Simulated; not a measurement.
Bond-angle distributions (per cent of the angles at each element, bins of 10°) of a relaxed model of amorphous Si24C40 at 2.77 g/cm³. All values below come from PBE, scalar-relativistic without spin-orbit coupling (plane waves to 420 eV, PAW).

The cell was made by melting and quenching with the CHGNet potential and then relaxed with DFT. The hot cell started wider than the set density and was brought back towards it in steps. It is the lowest in DFT energy of 2 quenches. It is a model cell: composition and starting density were chosen by hand, and all elements were melted together. No dispersion term was used. A short ab initio anneal came between quench and relaxation. Its density started from a set value of 2.77 and ended at 2.77 g/cm³. The simulated quench (nominally 430 K/ps over its main leg) is rapid and tends to freeze in more defects than a deposited or slowly cooled glass has. One small periodic cell is one sample of the glass; other quenches scatter about these values. The volume was held where the preparation left it and the shape relaxed, at a PBE pressure of -0.3 GPa (tension). Stress components on the final sampling reach 0.5 GPa. On a 2×2×2 Γ-centred mesh force components of up to 0.17 eV/Å stay, since the relaxation ran on one k-point at (1/4, 1/4, 1/4).

Cut-offs for bonds: Si-Si 2.66 Å, Si-C 2.28 Å, C-C 1.76 Å.

| angle (°) | at Si | at C |
|---|---|---|
| 50-60 | 4 | 0 |
| 60-70 | 0 | 2 |
| 70-80 | 2 | 3 |
| 80-90 | 7 | 9 |
| 90-100 | 17 | 9 |
| 100-110 | 16 | 25 |
| 110-120 | 19 | 25 |
| 120-130 | 9 | 13 |
| 130-140 | 6 | 9 |
| 140-150 | 4 | 3 |
| 150-160 | 3 | 1 |
| 160-170 | 0 | 1 |
| 170-180 | 0 | 0 |

The table starts at 50°. The column at Si adds up to less than 100 because the rest of its angles are smaller than that.

They go with these counts of neighbours within the cut-offs, cation contacts included: Si mean 4.8, most often 4; C mean 3.6, most often 4.
